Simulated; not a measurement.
**BGeCN (model structure, started from the AlSiCN type, P3m1, No. 156, 4 atoms in the cell): smallest direct gap on the k points sampled by level of theory**

No measured value is used here.

```tsv
level (code)	value (eV)	cell (Å³/atom)
LDA	2.60	8.82
PBEsol+SOC	2.30	9.07
PBE-D3(BJ)	2.33	9.07
r²SCAN+SOC	2.63	9.07
dielectric-dependent PBEsol hybrid	3.41	9.07
```

At these levels the smallest gap is indirect and lower: LDA 2.09, PBEsol+SOC 1.99, PBE-D3(BJ) 2.09, r²SCAN+SOC 2.40, dielectric-dependent PBEsol hybrid 3.06 eV. Computed values are for a static lattice. Spin–orbit coupling is included only where a level's name says +SOC; with heavier elements it mostly lowers gaps and can invert bands.  The dielectric-dependent PBEsol hybrid took an exact-exchange fraction of 0.153 (1/ε∞ as computed). Values are at the PBE-D3(BJ) cell; LDA at the level's own equilibrium cell; PBE-D3(BJ) at the level's own equilibrium cell. Cutoffs and k meshes differ between the levels. The program's density-functional and Hartree–Fock values are scalar-relativistic unless marked +SOC, with PAW data made under PBE.

A model structure was made by putting elements into a prototype or built by hand; it is no filed structure, need not be a known phase, and can be a saddle point held by its symmetry.

The program is a first-principles code.
